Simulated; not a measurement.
This input is the reference run, NaF in the rock salt structure (space group Fm-3m, No. 225), computed with an electronic-structure code, PBE, PAW, cutoff 420 eV, no SOC:

Input:
```yaml
crystal:
  lattice:
    - [0, 2.3507831698, 2.3507831698]
    - [2.3507831698, 0, 2.3507831698]
    - [2.3507831698, 2.3507831698, 0]
  atoms:
    - { symbol: F, position: [0, 0, 0] }
    - { symbol: Na, position: [0.5, 0.5, 0.5] }
basis: { ecutwfc: 420, ecutrho_ratio: 4, xc_grid: 2, fft_grid_basis: typed }
kpoints: { mp_grid: { grid: [12, 12, 12] } }
hamiltonian:
  xc: pbe
  dispersion: none
  pseudopotentials: { kind: paw }
scf: { occupations: { method: fermi_dirac, width: 0.05 }, convergence: { dr2_threshold: 0.0000000002 } }
output: { forces: true, stress: true }
checkpoint: { write: state.ck, write_every: 1000 }
```

Write the input for this change: a free-standing slab of 1 layer (2 atoms, 2 a layer) is cut normal to the z axis, with 15 Å of vacuum and the in-plane cell held at bulk; forces were under the threshold from the start, so the atoms kept their bulk positions.


Input:
```yaml
crystal:
  lattice:
    - [3.3245094409, 0, 0]
    - [0, 3.3245094409, 0]
    - [0, 0, 15]
  atoms:
    - { symbol: F, position: [0.25, -0.25, 0.5] }
    - { symbol: Na, position: [0.75, 0.25, 0.5] }
basis: { ecutwfc: 420, ecutrho_ratio: 4, xc_grid: 2, fft_grid_basis: typed }
kpoints: { mp_grid: { grid: [10, 10, 1] } }
hamiltonian:
  xc: pbe
  dispersion: none
  pseudopotentials: { kind: paw }
scf: { occupations: { method: fermi_dirac, width: 0.05 }, convergence: { dr2_threshold: 0.0000000002 } }
relax: { f_tol: 0.01, max_steps: 50 }
output: { forces: true, stress: true }
checkpoint: { write: state.ck, write_every: 1000 }
```
This is the input that was run; other choices of cell and start would serve too.

No phonon test of stability was made.
